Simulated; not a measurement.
A structure of Ir-slab on MoTe2 (a run towards one local minimum of the spacing) (MoTe2 trigonal-prismatic (1H); layers strained to one cell) off equilibrium:

```xyz
40
Lattice="7.0072 0.0000 0.0000 -3.5036 6.0684 0.0000 0.0000 0.0000 31.1710" Properties=species:S:1:pos:R:3 pbc="T T T"
Te     1.7518     1.0114     9.0000
Te     0.0000     4.0456     9.0000
Te     5.2554     1.0114     9.0000
Te     3.5036     4.0456     9.0000
Mo     0.0000     2.0228    10.8100
Mo    -1.7518     5.0570    10.8100
Mo     3.5036     2.0228    10.8100
Mo     1.7518     5.0570    10.8100
Te     1.7518     1.0114    12.6200
Te     0.0000     4.0456    12.6200
Te     5.2554     1.0114    12.6200
Te     3.5036     4.0456    12.6200
Ir     0.5005     1.4449    15.5200
Ir     0.0000     4.0456    15.5200
Ir     3.0031     0.5779    15.5200
Ir     2.5026     3.1787    15.5200
Ir     2.0021     5.7795    15.5200
Ir     5.0052     2.3118    15.5200
Ir    -2.5026     4.9125    15.5200
Ir     0.0000     0.0000    17.7370
Ir    -0.5005     2.6008    17.7370
Ir    -1.0010     5.2015    17.7370
Ir     2.0021     1.7338    17.7370
Ir     1.5016     4.3346    17.7370
Ir     4.5046     0.8669    17.7370
Ir     4.0041     3.4677    17.7370
Ir     6.0062     1.1559    19.9540
Ir    -1.5016     3.7567    19.9540
Ir     1.5015     0.2890    19.9540
Ir     1.0010     2.8897    19.9540
Ir     0.5005     5.4905    19.9540
Ir     3.5036     2.0228    19.9540
Ir     3.0031     4.6236    19.9540
Ir     0.5005     1.4449    22.1711
Ir     0.0000     4.0456    22.1711
Ir     3.0031     0.5779    22.1711
Ir     2.5026     3.1787    22.1711
Ir     2.0021     5.7795    22.1711
Ir     5.0052     2.3118    22.1711
Ir    -2.5026     4.9125    22.1711
```

Computed with PBE+D3(BJ) (plane waves to 420 eV, PAW). Scalar-relativistic, without spin–orbit coupling; the runs are not spin-polarised. Its k-point mesh 6×6×1, Fermi–Dirac width 0.05 eV. A dipole correction is on.

Task: What forces act on the atoms (eV/Å, in the order given)?

Result: 
```
atom      Fx      Fy      Fz
----  ------  ------  ------
Te1    0.009   0.000  -0.081
Te2    0.000   0.000  -0.053
Te3   -0.004   0.007  -0.081
Te4   -0.004  -0.007  -0.081
Mo5   -0.024   0.002   0.129
Mo6    0.014   0.019   0.129
Mo7    0.000   0.000   0.017
Mo8    0.010  -0.022   0.129
Te9    0.116  -0.020   0.654
Te10   0.000   0.000   0.399
Te11  -0.041   0.111   0.654
Te12  -0.075  -0.090   0.654
Ir13   0.072  -0.156  -0.256
Ir14   0.000   0.000  -1.253
Ir15  -0.111   0.030  -0.338
Ir16   0.081   0.081  -0.338
Ir17   0.099   0.140  -0.256
Ir18   0.029  -0.111  -0.338
Ir19  -0.171   0.016  -0.256
Ir20   0.000   0.000   0.101
Ir21   0.061  -0.051  -0.112
Ir22  -0.075  -0.027  -0.112
Ir23   0.090   0.075   0.037
Ir24   0.014   0.078  -0.112
Ir25  -0.110   0.040   0.037
Ir26   0.020  -0.116   0.037
Ir27   0.005   0.016  -0.025
Ir28  -0.013   0.008   0.000
Ir29   0.011  -0.013  -0.025
Ir30   0.000  -0.015   0.000
Ir31   0.014   0.007   0.000
Ir32   0.000   0.000   0.118
Ir33  -0.017  -0.003  -0.025
Ir34  -0.023   0.018   0.143
Ir35   0.000   0.000   0.053
Ir36   0.000   0.047   0.056
Ir37   0.041  -0.024   0.056
Ir38  -0.005  -0.029   0.143
Ir39  -0.041  -0.023   0.056
Ir40   0.027   0.010   0.143
```
